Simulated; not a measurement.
Consider a periodic stack without vacuum, diamond (1 1 1) on zinc-blende BN (1 1 1) (film strained to the substrate, faces as cut): substrate slab B7N7, film C12, surface cells [[0, -1], [1, -1]] and [[-1, 1], [-1, 0]], film strained by +1.5 and +1.5 %, faces B/N and C/C as cut (like faces can put a slab off its formula). Its start:

```xyz
26
Lattice="2.5631 0.0000 0.0825 1.2816 2.2197 0.0920 0.3107 0.0449 27.0576" Properties=species:S:1:pos:R:3 pbc="T T T"
B      2.7589     0.5721     0.9102
B      1.3754     1.2419     2.9988
B      2.5658     1.9200     5.1506
B      2.4920     0.3890     7.2026
B      1.1449     1.0809     9.2636
B      2.3616     1.7708    11.4102
B      2.2988     0.2424    13.4717
N      1.4514     1.2944     1.4342
N      2.6361     1.9674     3.5783
N      2.5463     0.4269     5.6342
N      1.1929     1.1166     7.7002
N      2.4100     1.8083     9.8472
N      2.3458     0.2793    11.9021
N      1.0040     0.9723    13.9476
C      2.2310     1.6704    16.0976
C      0.9631     0.9410    15.5586
C      3.4551     2.3675    18.2073
C      2.1890     1.6389    17.6497
C      0.8285     0.8401    20.1320
C      2.1274     0.1123    19.6544
C      2.0313     1.5228    22.2326
C      0.7679     0.7957    21.6712
C      1.9466    -0.0153    24.2382
C      1.9656     1.4777    23.7744
C      0.5805     0.6674    26.2611
C      1.8808    -0.0598    25.7901
```

The start was prepared with a machine-learned potential, and the result is one local minimum, with the in-plane cell held and forces under 0.04 eV/Å; the film can end far from its bulk form.

These are PBE (plane waves to 420 eV, PAW) values and carry that method's errors. No spin–orbit coupling; the runs are not spin-polarised; PBE gaps are too small against experiment. Its k-point mesh 10×10×1, Fermi–Dirac width 0.05 eV.

Problem. Predict the relaxed interface.

Solution. 
- interface area: 5.7 Å²
- period: 27.00 Å
- gaps between the outermost planes at the two interfaces: 1.52 and 1.63 Å
- B–C contacts across the interfaces within 1.22 times the sum of covalent radii: 1, mean 1.63 Å
- C–N contacts across the interfaces within 1.22 times the sum of covalent radii: 1, mean 1.52 Å
- two interfaces: unlike, so that offsets are their mean
